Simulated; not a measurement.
A structure of (Mo,Ru) alloy cell Mo7Ru (body-centred cubic start) off equilibrium:

```yaml
crystal:
  lattice:
    - [1.57716, -4.73251, -4.73235]
    - [4.73227, 1.57784, 4.73227]
    - [-4.73235, -4.73251, 1.57716]
  atoms:
    - { symbol: Mo, position: [0.87669, 0.25104, 0.87669] }
    - { symbol: Mo, position: [0.93965, 0.12500, 0.43535] }
    - { symbol: Mo, position: [0.43535, 0.12500, 0.93965] }
    - { symbol: Mo, position: [0.49831, 0.99896, 0.49831] }
    - { symbol: Mo, position: [0.75163, 0.50036, 0.75163] }
    - { symbol: Mo, position: [0.81473, 0.37702, 0.31153] }
    - { symbol: Mo, position: [0.31153, 0.37702, 0.81473] }
    - { symbol: Mo, position: [0.37476, 0.24986, 0.37476] }
    - { symbol: Mo, position: [0.62337, 0.74964, 0.62337] }
    - { symbol: Mo, position: [0.68750, 0.62500, 0.18750] }
    - { symbol: Mo, position: [0.00024, 0.00014, 0.00024] }
    - { symbol: Mo, position: [0.18750, 0.62500, 0.68750] }
    - { symbol: Ru, position: [0.25113, 0.49794, 0.25113] }
    - { symbol: Mo, position: [0.56027, 0.87298, 0.06347] }
    - { symbol: Mo, position: [0.06347, 0.87298, 0.56027] }
    - { symbol: Ru, position: [0.12387, 0.75206, 0.12387] }
```

Calculation: PBE (plane waves to 420 eV, PAW). No spin–orbit coupling; the runs are not spin-polarised. Its k-point mesh 5×6×5, Fermi–Dirac width 0.05 eV.

Task: What forces act on the atoms (eV/Å, in the order given), and what is the pressure?

Result: 
| atom | Fx | Fy | Fz |
|---|---|---|---|
| Mo1 | -0.181 | -0.002 | -0.181 |
| Mo2 | 0.099 | 0.000 | -0.099 |
| Mo3 | -0.099 | 0.000 | 0.099 |
| Mo4 | 0.181 | 0.002 | 0.181 |
| Mo5 | -0.002 | -0.097 | -0.002 |
| Mo6 | -0.036 | 0.271 | 0.306 |
| Mo7 | 0.306 | 0.271 | -0.036 |
| Mo8 | -0.012 | -0.530 | -0.012 |
| Mo9 | 0.002 | 0.097 | 0.002 |
| Mo10 | 0.000 | 0.000 | 0.000 |
| Mo11 | 0.012 | 0.530 | 0.012 |
| Mo12 | 0.000 | 0.000 | 0.000 |
| Ru13 | -0.303 | -0.178 | -0.303 |
| Mo14 | 0.036 | -0.271 | -0.306 |
| Mo15 | -0.306 | -0.271 | 0.036 |
| Ru16 | 0.303 | 0.178 | 0.303 |

Pressure: -2.01 GPa.
